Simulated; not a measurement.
Lattice thermal conductivity of AlSb in the zinc blende structure at 300 K from the phonon Boltzmann equation with three-phonon and isotope scattering (plane waves, PAW). Reference run: PBEsol, third-order constants from a 54-atom supercell out to 5.6 Å, harmonic mesh 6×6×6, k mesh 6×6×6, scattering mesh 15×15×15. Dynamical quadrupoles are not included, which affects long acoustic waves in this non-centrosymmetric crystal. Spin-orbit coupling is not included.

```
run                highest ν (THz)  κ (W/m/K)
-----------------  ---------------  ---------
PBEsol, reference            10.09         90
LDA                          10.25          …
PBE                           9.86         93
r2SCAN                       10.29        120
```

Problem. Fill in the missing entries.

Solution. 
- LDA, κ (W/m/K): 94

The program is an electronic-structure code.
